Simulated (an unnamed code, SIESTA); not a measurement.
# Code comparison for Ni3Fe (P1, 4 atoms in the cell)

Self-consistent single point, at a second geometry (atoms moved at random). First geometry:

```yaml
crystal:
  lattice:
    - [3.55000, 0.00000, 0.00000]
    - [0.00000, 3.55000, 0.00000]
    - [0.00000, 0.00000, 3.55000]
  atoms:
    - { symbol: Fe, position: [0.00000, 0.00000, 0.00000], spin: 3.0 }
    - { symbol: Ni, position: [0.00000, 0.50000, 0.50000], spin: 0.5 }
    - { symbol: Ni, position: [0.50000, 0.00000, 0.50000], spin: 0.5 }
    - { symbol: Ni, position: [0.50000, 0.50000, 0.00000], spin: 0.5 }
```
(The spins are starting values, not results.)

Second geometry:
```xyz
4
Lattice="3.5500 0.0000 0.0000 0.0000 3.5500 0.0000 0.0000 0.0000 3.5500" Properties=species:S:1:pos:R:3 pbc="T T T"
Fe     0.0370     0.0167     0.0444
Ni     0.0102     1.7999     1.7501
Ni     1.7668    -0.0308     1.7976
Ni     1.7360     1.7642    -0.0421
```
Moments meant for the start (each program seeds them in its own way; μB, in the order of the atoms Fe Ni Ni Ni): 3.0 0.5 0.5 0.5.

Shared settings, as the unnamed code writes them: kpoints.mp_grid.grid = 8 8 8; scf.occupations.method = fermi_dirac; scf.occupations.width = 0.1 eV. Potentials and cutoffs stand in the table.

```tsv
code	model	ΔF from the first geometry (meV/atom)	pressure (GPa)	largest force (eV/Å)	size of the net moment (μB/atom)	cutoff
SIESTA	GGA PBE, numerical atomic orbitals TZP, PseudoDojo PBE standard norm-conserving potentials (rewritten from UPF to PSML)	11.3	-3.03	0.614	1.23	grid 400 Ry
unnamed code	PBE, PAW files	12.5	-0.22	0.620	1.21	420 eV
```

Size of the force on each atom (eV/Å): Sizes of forces hide their directions.

```
code      Fe1    Ni2    Ni3    Ni4
------  -----  -----  -----  -----
SIESTA  0.522  0.441  0.485  0.614
unnamed  0.565  0.429  0.462  0.620
```

On the unnamed code's run: the magnetic order is the one reached from the typed start; others were not searched systematically.

The spread over the programs that give each value: ΔF from the first geometry within 1.2 meV/atom; pressure within 2.81 GPa; largest force within 0.006 eV/Å; size of the net moment within 0.02 μB/atom.

SIESTA uses small atom-centred bases, whose incompleteness enters pressures, forces and empty levels differently from a plane-wave cutoff. The unnamed code's pressure is given at a fixed set of plane waves, as the other plane-wave codes print theirs; with its correction for the finite basis it is -0.08 GPa.

The starting cell has typed, rounded lattice constants, without a prior relaxation at this level. For this run, on top of that: atoms moved at random.

Keys are those of the unnamed code.
